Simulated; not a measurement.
**Point defect Si vacancy + O on the C site (V_Si+O_C) in 4H silicon carbide**

Method: PBE, PAW (plane waves to 420 eV). A supercell of 96 sites (3×2×1 repeats of a cell of 16 atoms) was used; the energies come from a 2×2×2 shifted sampling of its zone. Sites at the start: the Si(k) site; C(k) 1.90 Å away, along c. Charged cells carry a point-charge image correction with potential alignment at far atoms. Dielectric constants: PBE linear response of the host. Host gap at this level: 2.23 eV. Finite-size and sampling errors can reach tenths of an eV here. PBE underestimates the host's gap, which shifts levels and can delocalise carriers. Spin–orbit coupling is left out. Each state is the lowest found from its start.

Formation energies E_f are given with the Fermi level at the valence-band maximum. Chemical conditions: C-rich (Δμ(C) = 0.00 eV, Δμ(Si) = -0.41 eV, Δμ(O) = -3.97 eV, bounded by alpha cristobalite; only phases computed here count, gases as isolated molecules at 0 K); Si-rich (Δμ(C) = -0.41 eV, Δμ(Si) = 0.00 eV, Δμ(O) = -4.17 eV, bounded by alpha cristobalite; only phases computed here count, gases as isolated molecules at 0 K). Reference phases: C: graphite, O: O2 molecule in a box, Si: silicon.

The name describes the start; the neighbours show where the atoms ended.

Charges with a result: +1, 0, −1. Others weren't obtained, and one of them could lie lower, also by skipping a charge.

```json
[
 {"charge": "+1", "moment (μB)": "1.0", "largest move off a lattice site (Å)": "0.26", "neighbours of the last O atom of the defect at the end (Å)": "Si 1.86, Si 1.86, Si 1.87, C 2.90, C 2.90, C 2.90, Si 2.93", "image correction with alignment (eV)": "-0.06", "E_f, C-rich (eV)": "5.60", "E_f, Si-rich (eV)": "5.80", "above the lowest spin state (eV)": "0.00"},
 {"charge": "+1", "moment (μB)": "1.0", "largest move off a lattice site (Å)": "0.26", "neighbours of the last O atom of the defect at the end (Å)": "Si 1.86, Si 1.86, Si 1.87, C 2.90, C 2.90, C 2.90, Si 2.93", "image correction with alignment (eV)": "-0.06", "E_f, C-rich (eV)": "5.60", "E_f, Si-rich (eV)": "5.80", "above the lowest spin state (eV)": "0.00"},
 {"charge": "0†", "moment (μB)": "2.0", "largest move off a lattice site (Å)": "0.27", "neighbours of the last O atom of the defect at the end (Å)": "Si 1.86, Si 1.86, Si 1.86, C 2.89, C 2.89, C 2.89, Si 2.92", "image correction with alignment (eV)": "0.08", "E_f, C-rich (eV)": "6.09", "E_f, Si-rich (eV)": "6.30", "above the lowest spin state (eV)": "0.00"},
 {"charge": "0†", "moment (μB)": "not spin-polarised", "largest move off a lattice site (Å)": "0.27", "neighbours of the last O atom of the defect at the end (Å)": "Si 1.85, Si 1.86, Si 1.86, C 2.89, C 2.89, C 2.89, Si 2.92", "image correction with alignment (eV)": "0.07", "E_f, C-rich (eV)": "6.29", "E_f, Si-rich (eV)": "6.50", "above the lowest spin state (eV)": "0.20"},
 {"charge": "−1", "moment (μB)": "1.0", "largest move off a lattice site (Å)": "0.27", "neighbours of the last O atom of the defect at the end (Å)": "Si 1.85, Si 1.86, Si 1.86, C 2.88, C 2.89, C 2.89, Si 2.93", "image correction with alignment (eV)": "0.39", "E_f, C-rich (eV)": "7.37", "E_f, Si-rich (eV)": "7.57", "above the lowest spin state (eV)": "0.00"},
 {"charge": "−1", "moment (μB)": "1.0", "largest move off a lattice site (Å)": "0.27", "neighbours of the last O atom of the defect at the end (Å)": "Si 1.85, Si 1.86, Si 1.86, C 2.88, C 2.89, C 2.89, Si 2.93", "image correction with alignment (eV)": "0.39", "E_f, C-rich (eV)": "7.37", "E_f, Si-rich (eV)": "7.57", "above the lowest spin state (eV)": "0.00"}
]
```

† Not settled in this cell, so no level is given: charge 0: a correction for the charge's moments that the other states lack.

Starting moments that weren't kept: charge +1 began with 3 μB and ended with 1.0; charge −1 began with 3 μB and ended with 1.0.

Flagged in the runs: a host whose relaxation on this sampling wasn't shown to rest, a strain field that reaches the edge of the cell.

All states together cost very roughly 3 core-hours.
